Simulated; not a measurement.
# BeSe, point defects

Start from a 16-atom supercell of BeSe in the zinc blende structure (space group F-43m, No. 216; a = 5.178 Å) at its relaxed geometry.

One neutral defect a cell, atoms relaxed at fixed cell. The interstitials started 2.24 Å from the nearest host atom were placed at the centre of a tetrahedron of Se atoms.

Computed with PBE, no SOC.

| variant | pressure | largest displacement of a host atom from its site in the perfect cell |
|---|---|---|
| perfect supercell | 0.0 GPa | – |
| Li interstitial (started 2.24 Å from the nearest host atom) | 2.3 GPa | 0.06 Å |
| Li interstitial (started 2.11 Å from the nearest host atom) | 1.7 GPa | 0.10 Å |
| Se interstitial (started 2.24 Å from the nearest host atom), symmetric start | 10.4 GPa | 0.27 Å |
| Se vacancy, symmetric start | -2.7 GPa | 0.04 Å |
| Sn on a Be site, symmetric start | 9.0 GPa | 0.33 Å |

Perfect BeSe is non-magnetic; other spin states of the defects were not ruled out. The cell is small, so the values are those of an ordered compound at a high defect concentration; dilute-limit values will differ. A case with no gap was solved on a k-mesh chosen for an insulator, which is coarse for it. Defects with a symmetric start kept the site's symmetry and may sit on a saddle; the others started slightly shaken. Seeded moments were not kept for Li interstitial (started 2.24 Å from the nearest host atom), Li interstitial (started 2.11 Å from the nearest host atom), Se interstitial (started 2.24 Å from the nearest host atom) and Se vacancy and more.
